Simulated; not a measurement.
An input (r2SCAN, PAW, cutoff 500 eV, no SOC):

Input:
```yaml
crystal:
  lattice:
    - [2.7317269553, 0, 0]
    - [0, 2.7317269553, 0]
    - [0, 0, 7.4803086806]
  atoms:
    - { symbol: Cr, position: [0.5, 0, 0.8879557634], spin: 1.9 }
    - { symbol: Al, position: [0, 0.5, 0.6486452699], spin: 0 }
    - { symbol: Al, position: [0.5, 0, 0.3513547301], spin: 0 }
    - { symbol: Cr, position: [0, 0.5, 0.1120442366], spin: 1.9 }
basis: { ecutwfc: 500, ecutrho_ratio: 4, xc_grid: 4, fft_grid_basis: typed }
kpoints: { mp_grid: { grid: [17, 17, 6] } }
hamiltonian:
  xc: r2scan
  dispersion: none
  pseudopotentials: { kind: paw }
magnetization: { spin_polarized: true }
scf: { occupations: { method: fermi_dirac, width: 0.05 } }
output: { forces: true, stress: true }
checkpoint: { write: state.ck, write_every: 1000 }
```

**Question.** Which set-up lines will the program print for symmetry, k-points, plane waves at Γ and bands?

**Answer.** Space group P4/nmm (ITA 129) with 16 operations, k-points 180 of 1734, 1391 plane waves at Γ, 23 bands.

Magnetic state unchecked against other starts. Each x is one ordered arrangement in a small cell, which overstates ordering effects compared with a random alloy. Each relaxation kept the symmetry of its starting cell; stability was not tested.
